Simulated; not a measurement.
Levels about the gap of amorphous Si30N44Zr3 (77 atoms in a cell of 872 Å³, 3.30 g/cm³; zone centre alone, so wide bands show as single levels with stretches between that a denser mesh fills), at the geometry that PBE relaxed, where it gives 3.8 GPa on a denser mesh. The participation number counts the atoms over which a state spreads; weights are charges in smoothed Voronoi cells. The levels come from a single point, so bond lengths are those of that geometry. Method of the levels: PBE, scalar-relativistic without spin-orbit coupling. Sampling: the zone centre alone; Fermi-Dirac width 0.02 eV; no spin polarisation. At PBE the levels at both edges of the gap are localised (band-tail or defect states), and the nearest spread-out levels lie 2.6 eV apart at the zone centre.

Preparation: random packing, a CHGNet melt and quench, and a DFT relaxation. N atoms were pushed apart under 1.9 Å during the dynamics, to hinder bonds among them. The hot cell started wider than the set density and was brought back towards it in steps. It is the lowest in DFT energy of 2 quenches. It is a model cell: composition and starting density were chosen by hand, and all elements were melted together. No dispersion term was used. Its density started from a set value of 3.30 and ended at 3.30 g/cm³. The simulated quench (nominally 450 K/ps over its main leg) is rapid and tends to freeze in more defects than a deposited or slowly cooled glass has. A cell of this size samples the disorder only roughly. The volume was held where the preparation left it and the shape relaxed, at a PBE pressure of 3.8 GPa. Stress components on the final sampling reach 4.0 GPa. On a 2×2×2 Γ-centred mesh force components of up to 0.23 eV/Å stay, since the relaxation ran on the zone centre alone.

```tsv
E - E(highest filled), eV	filling	participation number	largest on	weight N	weight Zr	weight Si
-0.69	filled	16.1	N, 3 neighbours	0.87	0.02	0.11
-0.57	filled	20.4	N, 3 neighbours	0.89	0.02	0.10
-0.48	filled	23.7	N, 3 neighbours	0.89	0.02	0.09
-0.41	filled	11.4	N, 3 neighbours	0.89	0.01	0.10
-0.36	filled	13.6	N, 3 neighbours	0.89	0.02	0.10
-0.03	filled	5.5	N, 3 neighbours	0.88	0.02	0.10
0.00	filled	6.9	N, 3 neighbours	0.89	0.01	0.10
1.61	empty	5.4	Si, 3 neighbours	0.42	0.03	0.55
2.12	empty	6.4	Zr, 4 neighbours	0.30	0.56	0.14
2.20	empty	9.3	Zr, 6 neighbours	0.32	0.49	0.19
2.30	empty	7.1	Zr, 5 neighbours	0.30	0.57	0.13
2.58	empty	6.9	Zr, 6 neighbours	0.36	0.53	0.11
2.71	empty	5.9	Zr, 5 neighbours	0.34	0.50	0.16
2.92	empty	9.2	Zr, 6 neighbours	0.32	0.53	0.15
```

Most localised among these is the empty level at +1.61 eV, on a Si atom, which has 3 neighbours (N 1.66 Å, N 1.67 Å, N 1.68 Å).
